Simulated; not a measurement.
ZnSe: response to strain

Consider ZnSe in the zinc blende structure (space group F-43m, No. 216; a = 5.733 Å). Axes: x, y, z lie along the cube axes.

Strains are applied to the cell and any free atomic positions relax.

Level of theory: PBE (PAW, spin-orbit coupling left out).

Notes on the quantities. energy relative to the base: free energy F.

```tsv
variant	energy relative to the base	volume per atom	electron mass
base	0 meV/atom	23.55 Å³	0.090 mₑ (at Γ)
tensor shear ε_xy = +1.14 %	+1.4 meV/atom	23.55 Å³	0.090 mₑ (at Γ)
tensor shear ε_xy = +0.57 %	+0.4 meV/atom	23.55 Å³	0.089 mₑ (at Γ)
tensor shear ε_xy = +0.29 %	+0.1 meV/atom	23.55 Å³	0.090 mₑ (at Γ)
tensor shear ε_xy = +0.86 %	___	23.55 Å³	0.090 mₑ (at Γ)
tensor shear ε_xy = +1.43 %	+2.2 meV/atom	23.55 Å³	0.090 mₑ (at Γ)
tensor shear ε_xy = +1.71 %	___	23.55 Å³	0.089 mₑ (at Γ)
tensor shear ε_xy = +2.00 %	+4.4 meV/atom	23.54 Å³	–
```

Q: What belongs in the blanks?

A: 
- tensor shear ε_xy = +0.86 %, energy relative to the base: +0.8 meV/atom
- tensor shear ε_xy = +1.71 %, energy relative to the base: +3.2 meV/atom

The levels and masses belong to the bands next to the band gap. Masses are band curvatures over ±0.01 Å⁻¹ around the edge. Stability against distortions was not tested.
